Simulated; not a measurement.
# Ta_Si in 4H silicon carbide

All values below come from PBE, PAW (plane waves to 420 eV). Cell: 96 sites, 3×2×1; final energies on a 2×2×2 shifted mesh. Site at the start: the Si(k) site. Charged cells carry a point-charge image correction with potential alignment at far atoms. Dielectric constants: PBE linear response of the host. Host gap at this level: 2.23 eV. These values are not converged in cell size to better than tenths of an eV. Levels are measured in PBE's own, too narrow, gap. Spin–orbit coupling is left out, which matters for these heavy elements. Each state is the lowest found from its start.

Formation energies E_f are given with the Fermi level at the valence-band maximum. Chemical conditions: C-rich (Δμ(Si) = -0.41 eV, Δμ(Ta) = -1.19 eV, bounded by rock-salt TaC; only phases computed here count, gases as isolated molecules at 0 K); Si-rich (Δμ(Si) = 0.00 eV, Δμ(Ta) = -1.43 eV, bounded by TaSi2 (P6_422); only phases computed here count, gases as isolated molecules at 0 K). Reference phases: Si: silicon, Ta: bcc Ta.

| charge | moment (μB) | largest move off a lattice site (Å) | image correction with alignment (eV) | E_f, C-rich (eV) | E_f, Si-rich (eV) |
|---|---|---|---|---|---|
| +1 | not spin-polarised | 0.15 | 0.40 | 2.20 | 2.84 |
| 0† | 1.0 | 0.23 | 0.00 | 4.15 | 4.80 |
| −1* | not spin-polarised | 0.28 | – | – | – |

* At this level the carrier isn't localised at the defect: at charge −1 electrons occupy the conduction band. Such a state is shallow or no state of the defect, and this cell gives it no level.

† Not settled in this cell, so no level is given: charge 0: carriers not clearly localised.

Only the Si(k) site was run, from one start per charge, so a lower state elsewhere isn't ruled out.

Flagged in the runs: a host whose relaxation on this sampling wasn't shown to rest, a strain field that reaches the edge of the cell.
